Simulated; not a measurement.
# Ta2N, element substitutions

The parent structure is Ta2N in the anti-CdI2 type structure (space group P-3m1, No. 164; a = 3.051 Å, c = 4.799 Å).

Each row replaces one element on all its sites; cell and atoms are relaxed.

The values are results of plane-wave PAW DFT at the PBEsol-D3(BJ) level (unnamed code 420 eV), no SOC, not measurements.

```tsv
change	c/a ratio	density
base	1.573	16.14 g/cm³
N → As	1.698	14.00 g/cm³
Ta → W	1.890	17.95 g/cm³
N → Bi	1.990	15.52 g/cm³
```

Stability against distortions was not tested. As relaxed here, Ta2As, W2N and Ta2Bi are hypothetical phases, not in the database extracts checked. All final runs are without spin polarisation. An odd electron count without spin: Ta2As, Ta2N, W2N and Ta2Bi. W2N and Ta2Bi changed shape or symmetry markedly on relaxing and may have left the parent's structure type.
